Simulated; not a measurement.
## Zr under a change: strain tensor (xx, yy, zz, yz, xz, xy) = (+1.43, +1.01, −0.84, −0.64, +1.11, +0.05) %

Consider Zr in the hcp (Mg type) structure (space group P6_3/mmc, No. 194; a = 3.230 Å, c = 5.179 Å; relaxed with 0.1 eV smearing). Axes: x lies along a and z along c of the hexagonal cell.

One thing is altered: strain tensor (xx, yy, zz, yz, xz, xy) = (+1.43, +1.01, −0.84, −0.64, +1.11, +0.05) %, atoms relaxed at fixed cell.

The values are results of PBE (PAW, without spin-orbit coupling), not measurements. k-mesh 21×21×11 (Γ-centred); smearing 0.1 eV (Fermi–Dirac).

| quantity | base | changed | shift |
|---|---|---|---|
| volume per atom | 23.40 Å³ | 23.77 Å³ | +0.37 Å³ |
| space group | P6_3/mmc (No. 194) | P-1 (No. 2) | – |
| shortest interatomic distance | 3.191 Å | 3.149 Å | -0.0425 Å |
| energy relative to the base (free energy F) | 0 meV/atom | +4.6 meV/atom | +4.6 meV/atom |
| pressure (mean of the normal stresses, compression positive) | 0.0 GPa | -1.3 GPa | -1.3 GPa |
| band gap | zero | zero | – |
| stress (xx, yy, zz, yz, xz, xy; compression positive) | – | (-2.0, -1.8, -0.2, 0.3, -0.6, 0.0) GPa | – |

Final structure:

```yaml
crystal:
  lattice:
    - [3.27660, 0.00145, 0.03570]
    - [-1.63704, 2.82515, -0.03561]
    - [0.05723, -0.03289, 5.13529]
  atoms:
    - { symbol: Zr, position: [0.33221, 0.66544, 0.74999] }
    - { symbol: Zr, position: [0.66779, 0.33456, 0.25001] }
```

No phonon test of stability was made. All final runs are without spin polarisation.
